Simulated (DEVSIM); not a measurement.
Device: Au/ZrO2/p-In0.53Ga0.47As capacitor, at 300 K.

```csv
layer (left to right),material,thickness (nm),Na (cm⁻³)
1,ZrO2,5.30,-
2,In0.53Ga0.47As,2200,6.6e16
```

Metal gate on the left, work function 5.1 eV. Fixed charge at the semiconductor interface 0 cm⁻² (in units of +e); no interface traps.

Constants are typed, rounded textbook-type inputs, not results; the design itself was drawn at random and stands for no fabricated device. Values at 300 K.

| parameter | ZrO2 | In0.53Ga0.47As |
|---|---|---|
| gap (eV) | 5.7 | 0.74 |
| affinity (eV) | 2.6 | 4.51 |
| permittivity | 25 | 13.9 |
| Nc (cm⁻³) | - | 2.1e17 |
| Nv (cm⁻³) | - | 7.7e18 |

Model (solved in DEVSIM): 1D Poisson equation in equilibrium, Boltzmann statistics, complete ionisation; no quantum confinement or tunnelling. Metal contacts follow the ideal Schottky-Mott rule: no Fermi-level pinning, no interface dipoles.

Tabulate band edges, carrier densities and field at 0.3 V on the gate.

Energies count from the Fermi level of the right contact; mesh points crowd at the junctions.

```
x (μm)    Ec (eV)  Ev (eV)  n (cm⁻³)  p (cm⁻³)  field (V/cm)
--------  -------  -------  --------  --------  ------------
0.000       2.200   -3.500     < 1e2     < 1e2         39000
0.001019    2.204   -3.496     < 1e2     < 1e2         39000
0.002616    2.210   -3.490     < 1e2     < 1e2         39000
0.004138    2.216   -3.484     < 1e2     < 1e2         39000
0.005514    0.312   -0.428    1.2e12    5.0e11         69000
0.007036    0.322   -0.418    8.1e11    7.4e11         68000
0.01004     0.342   -0.398    3.7e11    1.6e12         65000
0.01989     0.403   -0.337    3.6e10    1.7e13         57000
0.03622     0.484   -0.256     1.5e9    3.9e14         43000
0.07172     0.585   -0.155     3.1e7    1.9e16         15000
0.1418      0.616   -0.124   9300000    6.4e16           400
0.3716      0.617   -0.123   9100000    6.6e16           ≈ 0
0.7524      0.617   -0.123   9100000    6.6e16           ≈ 0
1.422       0.617   -0.123   9100000    6.6e16           ≈ 0
1.902       0.617   -0.123   9100000    6.6e16           ≈ 0
2.062       0.617   -0.123   9100000    6.6e16           ≈ 0
2.136       0.617   -0.123   9100000    6.6e16           ≈ 0
2.173       0.617   -0.123   9100000    6.6e16           ≈ 0
2.193       0.617   -0.123   9100000    6.6e16           ≈ 0
2.200       0.617   -0.123   9100000    6.6e16           ≈ 0
2.203       0.617   -0.123   9100000    6.6e16           ≈ 0
2.205       0.617   -0.123   9100000    6.6e16           ≈ 0
```
